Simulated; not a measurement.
Phonon-limited resistivity of NaAu$_{2}$ (Fd-3m) against temperature in μΩ·cm, the program with PBEsol, DFPT electron-phonon coupling, linearised Boltzmann equation, harmonic crystal at a fixed cell.

| T | ρ |
|---|---|
| 50 K | 0.99 |
| 77 K | 1.89 |
| 100 K | (withheld) |
| 150 K | 4.2 |
| 200 K | (withheld) |
| 250 K | 7.2 |
| 273 K | (withheld) |
| 300 K | 8.7 |

Problem. Complete the blanks.

Solution. 
- 100 K, ρ: 2.6
- 200 K, ρ: 5.7
- 273 K, ρ: 7.9

A metal at this level (no band gap). Only scattering by harmonic phonons is included (no impurities, grain boundaries, electron-electron scattering or thermal expansion). Spin-orbit coupling is left out, which matters with elements this heavy. The run warned that the eigensolver left some states short of its tolerance. Halving the electron mesh (20x20x20) moves the resistivity by up to 14 %. Smearing 0.20 eV; phonons on a 3x3x3 q mesh, which this run doesn't test and which matters most at low temperature.

Formula and space group known from diffraction (Crystallography Open Database), not checked to be the room-temperature form: NaAu2 (Fd-3m).
